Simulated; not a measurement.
The reference is MgS in the rock salt structure (space group Fm-3m, No. 225; a = 5.1817 Å). Axes: x, y, z lie along the cube axes.

Level of theory: PBEsol (plane waves to 420 eV, PAW, scalar-relativistic without spin-orbit coupling), earlier PAW set.

Base values:

- Band gap: 2.73 eV
- Smallest direct gap: 3.69 eV
- Shortest interatomic distance: 2.591 Å

Modification: biaxial strain −1.88 %, plane normal [110], relaxed out of plane (Cartesian); in-plane vectors clamped, the third vector and the atoms free.

**Question.** What does the calculation give for the band gap after the change?

**Answer.** The band gap falls by 0.204 eV, from 2.73 eV to 2.52 eV.

**Question.** Estimate the effect on the ratio −ε⊥/ε∥.

**Answer.** The ratio −ε⊥/ε∥ comes out as 0.59.

**Question.** How does this affect the smallest direct gap?

**Answer.** The smallest direct gap rises by 0.04 eV, from 3.69 eV to 3.73 eV.

**Question.** Estimate the effect on the shortest interatomic distance.

**Answer.** The shortest interatomic distance shrinks by 0.049 Å (2.591 Å → 2.542 Å).

No phonon test of stability was made.

The program is a quantum-chemistry and plane-wave code.
